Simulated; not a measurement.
# What electrons 2.0×10^21 cm⁻³ does to ZnSe

Take ZnSe in the zinc blende structure (space group F-43m, No. 216; a = 5.733 Å) as the base.

It is then changed as follows: 0.0942 electrons added to each two-atom primitive cell, a density of 2.0×10^21 cm⁻³, with a uniform compensating background at fixed cell and a 300 K Fermi–Dirac width.

Calculations: PBE/PAW, no spin-orbit coupling. Γ-centred 23×23×23 mesh, Fermi–Dirac width 0.0259 eV.

```json
[
 {"quantity": "gap between the host's bands", "base": "1.15 eV", "changed": "1.12 eV", "shift": "-0.04 eV"},
 {"quantity": "gap character", "base": "direct at Γ", "changed": "direct at Γ", "shift": "–"},
 {"quantity": "valley order (the lowest conduction-band minima on the path, energy above the VBM, named in the base's zone)", "base": "Γ 1.15 eV; L along ⟨111⟩ 2.49 eV", "changed": "Γ 1.12 eV; L along ⟨111⟩ 2.45 eV", "shift": "–"},
 {"quantity": "Fermi level relative to the doped band's edge (positive inside the band; to 0.05 eV)", "base": "–", "changed": "+1.55 eV", "shift": "–"}
]
```

Carriers are added with a uniform compensating background; total energy and stress of such cells depend on the potential's zero and are not compared. Gaps are Kohn–Sham eigenvalue differences; semilocal functionals usually give less than the measured gap. No symmetry-breaking start was tried, so stability is untested.
